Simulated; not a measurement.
A user runs the unnamed code on BeO (P6_3mc, 12 atoms in the cell) and asks whether the run is sound. The aim is a self-consistent single point with DFT, LDA (PW92), plane waves, PAW files made with PBE.

Cell that was meant: a = 2.6827 Å, b = 2.6827 Å, c = 13.1637 Å, α = 90.00°, β = 90.00°, γ = 120.00°.

Part of the input:

Unnamed-code input:
```yaml
    - { symbol: O, position_ang: [-0.00000167, 1.54883944, 2.73608232] }
    - { symbol: O, position_ang: [1.34133467, 0.77441856, 0.54629500] }
    - { symbol: O, position_ang: [-0.00000167, 1.54883944, 7.12816250] }
basis:
  ecutrho_ratio: 2
kpoints:
  mp_grid: { grid: [14, 14, 3] }
hamiltonian:
```

Output (repeated stretches shortened):

```
   [... lines left out ...]
PAW frozen core: O, regenerated for the run's functional, and the local potential with it
Initial density: superposition of atomic densities (chi_scale 0.1, normalization cell, long waves kept (reshape's long-wave potential 0.00 eV rms))
Initial wavefunctions: pseudopotential atomic-orbital guess
Eigensolver: davidson
Functional: x = slater, c = lda
SCF iter   1: F=—  HF=-3883.477799 eV  |F-HF|=—  |Δ(HF+E_count)|=         —  Δρ=1.18e-1  dr2=1.02e1  ethr=3.10e-3  ⟨swp⟩=8.6  Hψ=9574  notcnv=0  defer=42
all-band conjugate gradients solve this SCF's bands
preconditioner: auto → none
SCF iter   2: F=—  HF=-3880.616894 eV  |F-HF|=—  |Δ(HF+E_count)|=    2.86e0  Δρ=3.42e-2  dr2=5.62e-1  ethr=3.10e-3  ⟨swp⟩=2.5  Hψ=3592  notcnv=0  defer=316
   [... lines left out ...]
SCF iter   5: F=—  HF=-3880.530689 eV  |F-HF|=—  |Δ(HF+E_count)|=   5.06e-5  Δρ=2.70e-4  dr2=4.19e-5  ethr=3.51e-7  ⟨swp⟩=2.0  Hψ=2529  notcnv=0  defer=316
SCF iter   6: F=—  HF=-3880.530680 eV  |F-HF|=—  |Δ(HF+E_count)|=   9.29e-6  Δρ=4.26e-5  dr2=1.20e-6  ethr=8.73e-8  ⟨swp⟩=2.0  Hψ=2561  notcnv=0  defer=316
SCF iter   7: F=-3880.530679 eV  HF=-3880.530679 eV  |F-HF|=6.79e-9  |Δ(HF+E_count)|=   2.95e-7  Δρ=7.10e-6  dr2=1.84e-8  ethr=2.08e-10  ⟨swp⟩=15.1  Hψ=10291  notcnv=0
SCF 1 converged in 7 iterations: F = -3880.530679 eV  dr2 = 1.84e-8
Free energy (F): -3880.530679 eV
Internal energy: -3880.530679 eV  (E = F + TS)
E sigma→0 (E₀):  -3880.530679 eV
Fermi energy:    9.366151 eV
--- Forces (eV/Å), atoms counted from 1 ---
  atom   1  Be     0.00000000    -0.00000000    -0.08148461
  atom   2  Be    -0.00000000     0.00000000    -0.08148461
  atom   3  Be    -0.00000000     0.00000000     0.02608556
  atom   4  Be     0.00000000    -0.00000000     0.02608556
  atom   5  Be     0.00000000    -0.00000000     0.02224675
  atom   6  Be     0.00000000     0.00000000     0.02224675
  atom   7  O     -0.00000000     0.00000000     0.01995675
  atom   8  O      0.00000000    -0.00000000     0.01995675
   [... lines left out ...]
  P = ⅓ Tr σ = -5.5152 GPa (-55.152 kbar)
  The stress holds the Pulay correction, which leaves out the density cutoff's part. Without it, at fixed plane waves, as pw.x and ABINIT print it …
   [... lines left out ...]
```

Q: Is anything amiss in this input, and did it matter?

A: The run is not sound. The fault is a density cutoff or grid that is too coarse. The density and potential grid has to resolve products of orbitals and any augmentation charge. To fix it, restore the density cutoff. The run converged in 7 iterations without an error; against the sound input the free energy falls by 2.3 meV/atom, the pressure goes from -6.18 to -5.52 GPa, the largest force hardly changes (0.082 to 0.081 eV/Å), but that on some O atoms does (atom 9: 0.044 to 0.053 eV/Å), and the gap on the mesh stays at 7.291 eV. The full log also holds (shortened here): “WARN basis.ecutrho_ratio = 2 (ecutrho = 840 eV) is below the records' recommended cutoff”. At a fixed set of plane waves, without the program's Pulay estimate, the pressure is -6.26 GPa against -6.91 GPa.

An input that runs soundly differs in these lines (not the only fix; some lines may just follow from the change or write a value another way):
```diff
-basis:
-  ecutrho_ratio: 2
```

With that input, the run converged in 7 iterations: free energy E − TS (on the zero of these files) -3880.5031 eV; top of the valence band (on the code's own zero) 5.64 eV; gap on the k-point mesh 7.29 eV; pressure -6.18 GPa; largest force (vector length) 0.082 eV/Å (DFT, LDA (PW92), plane waves, PAW files made with PBE).

On the sound input: the starting cell was generated: these elements placed on a structure prototype, without a prior relaxation; it need not be a known phase or ordering of this composition. Its lattice was rescaled by a random factor within 2.5 % of one. With a pressure of about -6 GPa the cell is away from its equilibrium volume at this level. The unnamed code's pressure includes its estimate of the finite-basis (Pulay) stress. Without the estimate this run gives -6.91 GPa.
